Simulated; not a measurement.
Given:

End structure of O on the 1x1 (110) surface of zinc-blende InP (cut with top plane In + P), one in a 2x1 cell, started at the site 'top P':

```xyz
21
Lattice="8.4287 0.0000 0.0000 0.0000 5.9600 0.0000 0.0000 0.0000 27.5000" Properties=species:S:1:pos:R:3 pbc="T T T"
In     2.1072     3.2797     9.9715
In     6.3215     3.2797     9.9715
P      0.0000     4.5328     9.3145
P      4.2144     4.5328     9.3145
In     0.0000    -0.1360    11.5677
In     4.2144    -0.1360    11.5677
P      2.1072     1.3599    11.6470
P      6.3215     1.3599    11.6470
In     2.1239     2.8628    13.7596
In     6.3048     2.8628    13.7596
P      0.0000     4.3544    13.7165
P      4.2144     4.3912    13.7550
In     0.0000    -0.1503    15.8587
In     4.2144    -0.1608    15.9560
P      2.1095     1.3632    15.8672
P      6.3192     1.3632    15.8672
In     2.2012     3.1980    17.6482
In     6.2275     3.1980    17.6482
P      0.0000     4.4599    18.1271
P      4.2144     4.5817    18.2692
O      0.0000     5.4646    19.2680
```

Slab: 21 atoms, 8.9 Å thick at the start under the adsorbate (thin: gaps and levels are the slab's own); k 3x4x1, smearing 0.01 eV, dipole-corrected; single point; on the structure that PBE left under its start's symmetry; spin-polarised, no spin-orbit, no U, no dispersion correction. The starting moment vanished. The program's check for a lower electronic state was not made. At the end it is bonded to P. In PBE it is, or lies within 0.03 eV of, the lowest of the starts that converged; the order may differ at this level.

A negative adsorption energy means that the adsorbate is more stable on the surface than in its reference.

**Question.** Give the change of the step from the bottom to the top vacuum level, against the clean slab at the level r2SCAN, at the PBE geometry and the start's symmetry run with an electronic-structure code.

**Answer.** 0.80 eV

**Question.** Give the adsorption energy against ½ O2(g) at the same level at the level r2SCAN, at the PBE geometry and the start's symmetry.

**Answer.** -1.66 eV
